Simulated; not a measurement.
We look at the surface energy of the Nb(110) slab, the mean of its two faces. Reaction: 9 Nb (bcc) → cell A.

Cell A: a slab of Nb (bcc, Im-3m) cut along (110), 9 atoms, rhombic cell of 2.87 Å (7.8 Å²), symmetry Cmmm, 18.5 Å thick under 16 Å of vacuum, in-plane vectors held at the crystal's; planes from bottom to top: Nb × 9; all atoms within 0.5 Å of the crystal's sites, so no reconstruction; spin state with PBE: run without spin, k-point mesh 17×17×1.
```xyz
9
Lattice="2.8679 0.0000 0.0000 0.9560 2.7038 0.0000 0.0000 0.0000 34.7328" Properties=species:S:1:pos:R:3 pbc="T T T"
Nb     0.9560     0.6760     8.1032
Nb     2.8679     2.0279    10.3399
Nb     0.9560     0.6760    12.6940
Nb     2.8679     2.0279    15.0262
Nb     0.9560     0.6760    17.3664
Nb     2.8679     2.0279    19.7065
Nb     0.9560     0.6760    22.0388
Nb     2.8679     2.0279    24.3929
Nb     0.9560     0.6760    26.6296
```

Reference: Nb (bcc, Im-3m), 1 atom in the cell, a perfect crystal on lattice vectors that match the other cells'; spin state with PBE: run without spin, k-point mesh 17×17×19 on the run's own vectors.

Plane-wave PAW calculations with the program, its default PAW set, cutoff 420 eV, 500 eV for r2SCAN. The structures are at rest with PBE, within the held lattices; other levels are single points on them. Neutral cells; Fermi-Dirac smearing of at most 0.10 eV in the solids, energies taken to zero width. The lattices are those relaxed with PBE, so at other levels the solids can be strained, which adds to the spread. A dispersion term (D3(BJ), or D4 for r2SCAN) was computed beside these levels and is taken off wherever the name lacks it. Static lattices, no vibrational contributions. Cells are local rest points, mostly with their start's symmetry. Values are for these cell sizes.

What value does PBE give?

2.09 J/m², for 9 Nb (bcc) → cell A.

How does the value move with the functional?


```tsv
Level	value (J/m²)	less PBE
r2SCAN	2.23	0.14
```

The levels span 0.14 J/m², from PBE (2.09) to r2SCAN (2.23).
